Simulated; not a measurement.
The parent structure is InAs in the zinc blende structure (space group F-43m, No. 216; a = 6.087 Å). Axes: x, y, z lie along the cube axes.

Structures relaxed with PBEsol (PAW; 420 eV plane waves; no SOC).

Base:

Simulated powder pattern, Cu Kα1, λ = 1.54056 Å (kinematic, ideal powder, no thermal factors, no anomalous dispersion; the 8 strongest lines at most, above 2 %, up to 2θ = 90°):

```tsv
2θ (°)	I/Imax (%)	hkl
25.32	100	(111)
29.32	4.1	(200)
41.94	74	(220)
49.63	47	(311)
60.82	12	(400)
66.95	19	(331)
76.62	24	(422)
82.22	14	(333)
```

One thing is altered: the cell is compressed by 2.00 % along z with no lateral relaxation, atoms relaxed at fixed cell.

Question: Predict the new powder pattern.

Answer: 
Simulated powder pattern, Cu Kα1, λ = 1.54056 Å (kinematic, ideal powder, no thermal factors, no anomalous dispersion; the 8 strongest lines at most, above 2 %, up to 2θ = 90°):

```csv
2θ (°),d (Å),I/Imax (%),parent cubic line
25.50,3.491,100,(111)
41.94,2.152,25,(220)
42.39,2.130,49,(220)
49.73,1.832,32,(311)
50.52,1.805,15,(311)
60.82,1.522,8.1,(400)
67.69,1.383,12,(331)
76.93,1.238,16,(422)
```

The indices name the line of the cubic base from which each line derives; a label that appears twice marks a cubic line split by the strain. The space group is now I-4m2 (No. 119).

The cells carry an imposed strain or load. Whether these cells are dynamically stable was not tested. The final runs are not spin-polarised.
